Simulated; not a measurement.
# LaAlO3: response to strain

Take LaAlO$_{3}$ (space group R-3c, No. 167; a = 5.353 Å, c = 13.048 Å (hexagonal axes)) as the base. Axes: x lies along a and z along c of the hexagonal cell.

Strains are applied to the cell and any free atomic positions relax; under biaxial strain the out-of-plane vector relaxes too.

All numbers come from PBEsol/PAW, no spin-orbit coupling.

Candidates:
(a) isotropic strain −3.97 %
(b) isotropic strain +1.09 %
(c) strain tensor (xx, yy, zz, yz, xz, xy) = (−2.56, +0.03, +0.38, −1.06, +0.57, +1.22) %
(d) biaxial strain −4.59 %, plane normal [001], relaxed out of plane

Notes on the quantities. energy relative to the base: free energy F.

Q: Order them by energy relative to the base, lowest first.

A: (b) isotropic strain +1.09 % (+6.8 meV/atom), (c) strain tensor (xx, yy, zz, yz, xz, xy) = (−2.56, +0.03, +0.38, −1.06, +0.57, +1.22) % (+12 meV/atom), (d) biaxial strain −4.59 %, plane normal [001], relaxed out of plane (+68 meV/atom), (a) isotropic strain −3.97 % (+107 meV/atom)

Whether these cells are dynamically stable was not tested.
